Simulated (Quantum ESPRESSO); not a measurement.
Worked example: self-consistent single point of Ba2SrB18 (P4/mmm, 21 atoms in the cell) in Quantum ESPRESSO.

Level of theory: LDA (PZ), GBRV 1.5 ultrasoft (LDA) pseudopotentials (plane waves; Quantum ESPRESSO).

```
Ba2SrB18
1.0
    4.25349     0.00000     0.00000
    0.00000     4.25349     0.00000
    0.00000     0.00000    12.75965
Ba Sr B
2 1 18
Cartesian
  0.00000   0.00000   4.24820
  0.00000   0.00000   8.51145
  0.00000   0.00000   0.00000
  0.86818   2.12675   2.10943
  3.38531   2.12675  10.65022
  2.12675   0.86818   2.10943
  2.12675   3.38531  10.65022
  3.38531   2.12675   2.10943
  0.86818   2.12675  10.65022
  2.12675   3.38531   2.10943
  2.12675   0.86818  10.65022
  0.87018   2.12675   6.37983
  3.38331   2.12675   6.37983
  2.12675   0.87018   6.37983
  2.12675   3.38331   6.37983
  2.12675   2.12675   3.37161
  2.12675   2.12675   9.38804
  2.12675   2.12675   7.63844
  2.12675   2.12675   5.12121
  2.12675   2.12675  11.90207
  2.12675   2.12675   0.85758
```

Reference input (self-consistent single point, DFT, PBEsol, plane waves, GBRV 1.5 ultrasoft (PBESOL) pseudopotentials): ecutwfc = 40 Ry; ecutrho = 200 Ry; occupations = fixed; potentials = {Ba: ba_pbesol_v1.uspp.F.UPF, Sr: sr_pbesol_v1.uspp.F.UPF, B: b_pbesol_v1.4.uspp.F.UPF}; K_POINTS = automatic 8 8 3 0 0 0; nbnd = 46; conv_thr = 1e-10 Ry; mixing_beta = 0.7. This run's input differs from it in these lines:

```diff
@@ -24,5 +24,5 @@
 ATOMIC_SPECIES
-Ba   137.3270  ba_pbesol_v1.uspp.F.UPF
-Sr    87.6200  sr_pbesol_v1.uspp.F.UPF
-B     10.8100  b_pbesol_v1.4.uspp.F.UPF
+Ba   137.3270  ba_lda_v1.uspp.F.UPF
+Sr    87.6200  sr_lda_v1.uspp.F.UPF
+B     10.8100  b_lda_v1.4.uspp.F.UPF
 ATOMIC_POSITIONS {angstrom}
```

Output (repeated stretches shortened):

```
     Self-consistent Calculation

     iteration #  1     ecut=    40.00 Ry     beta= 0.70

---- Real-time Memory Report at c_bands before calling an iterative solver
           472 MiB given to the printing process from OS
           236 MiB allocation reported by mallinfo(arena+hblkhd)
------------------

     negative rho (up, down):  2.444E-01 0.000E+00

     total energy              =    -325.59214214 Ry
     estimated scf accuracy    <       2.51666538 Ry

     iteration #  2     ecut=    40.00 Ry     beta= 0.70

---- Real-time Memory Report at c_bands before calling an iterative solver
   [... lines left out ...]
           690 MiB given to the printing process from OS
           296 MiB allocation reported by mallinfo(arena+hblkhd)
------------------

     negative rho (up, down):  2.387E-01 0.000E+00

     total energy              =    -326.47185177 Ry
     estimated scf accuracy    <          3.0E-10 Ry

     iteration # 14     ecut=    40.00 Ry     beta= 0.70

---- Real-time Memory Report at c_bands before calling an iterative solver
           690 MiB given to the printing process from OS
           296 MiB allocation reported by mallinfo(arena+hblkhd)
------------------

     negative rho (up, down):  2.387E-01 0.000E+00
     End of self-consistent calculation

     highest occupied, lowest unoccupied level (ev):     8.8589    8.9041

!    total energy              =    -326.47185177 Ry
     estimated scf accuracy    <          2.8E-12 Ry

     convergence has been achieved in  14 iterations

     negative rho (up, down):  2.387E-01 0.000E+00

     Forces acting on atoms (cartesian axes, Ry/au):

     atom    1 type  1   force =     0.00000000    0.00000000   -0.00197860
     atom    2 type  1   force =     0.00000000    0.00000000    0.00197860
     atom    3 type  2   force =     0.00000000    0.00000000    0.00000000
     atom    4 type  3   force =     0.00836565   -0.00000000   -0.00243874
     atom    5 type  3   force =    -0.00836565    0.00000000    0.00243874
     atom    6 type  3   force =    -0.00000000    0.00836565   -0.00243874
   [... lines left out ...]
     Total force =     0.036862     Total SCF correction =     0.000002
   [... lines left out ...]

     negative rho (up, down):  2.387E-01 0.000E+00
          total   stress  (Ry/bohr**3)                   (kbar)     P=      -66.29
  -0.00045125   0.00000000   0.00000000          -66.38        0.00        0.00
   0.00000000  -0.00045125   0.00000000            0.00      -66.38        0.00
   0.00000000   0.00000000  -0.00044943            0.00        0.00      -66.11

   JOB DONE.
```

The run converged in 14 iterations. Against the reference run the pressure goes from -3.15 to -6.63 GPa, the largest force goes from 0.116 to 0.273 eV/Å and the gap on the mesh hardly changes (0.046 to 0.045 eV). The full log also holds: “c_bands:  1 eigenvalues not converged”. The full log also holds: “c_bands:  2 eigenvalues not converged”.

The starting cell comes from a database of computed structures (which also holds hypothetical and non-ambient phases and stackings), without a prior relaxation at this level. With a pressure of about -7 GPa the cell is away from its equilibrium volume at this level.

Cost on one core of a shared machine: roughly 5 min.
